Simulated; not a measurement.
Take ZnS in the zinc blende structure (space group F-43m, No. 216; a = 5.4434 Å) as the base. Axes: x, y, z lie along the cube axes.

Computed with PBE (PAW, no spin-orbit coupling).

A first run, uniaxial strain ε_yy = +0.56 %, gives secant values C11 ≈ 96 GPa and C12 ≈ 55 GPa from its stress. A second run applies isotropic strain +1.88 %.

Problem. What does linear elasticity predict for the bulk modulus −ΔP/(ΔV/V₀) in the second run, and what does the run give?

Solution. Linear elasticity: (C11 + 2 C12)/3 = 69 GPa. The run gives 60 GPa; any difference comes from nonlinear terms at these strains and numerical noise.

Whether these cells are dynamically stable was not tested.
